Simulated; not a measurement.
# NbN: response to strain

Consider NbN in the rock salt structure (space group Fm-3m, No. 225; relaxed with 0.1 eV smearing).

```xyz
2
Lattice="0.0000 2.2061 2.2061 2.2061 0.0000 2.2061 2.2061 2.2061 0.0000" Properties=species:S:1:pos:R:3 pbc="T T T"
N      0.0000     0.0000     0.0000
Nb     2.2061     2.2061     2.2061
```

Cartesian axes are those of the cell as printed.

Strains are applied to the cell and any free atomic positions relax.

Level of theory: DFT with r2SCAN, PAW potentials and a 500 eV plane-wave cutoff, no SOC, earlier PAW set.

Candidates:
(a) isotropic strain −2.43 %
(b) isotropic strain −1.90 %
(c) uniaxial strain ε_yy = +1.13 %

Notes on the quantities. energy relative to the base: free energy F.

Task: Order them by energy relative to the base, highest first.

Result: (a) isotropic strain −2.43 % (+62 meV/atom), (b) isotropic strain −1.90 % (+37 meV/atom), (c) uniaxial strain ε_yy = +1.13 % (+2.8 meV/atom)

Whether these cells are dynamically stable was not tested. The final runs are not spin-polarised.
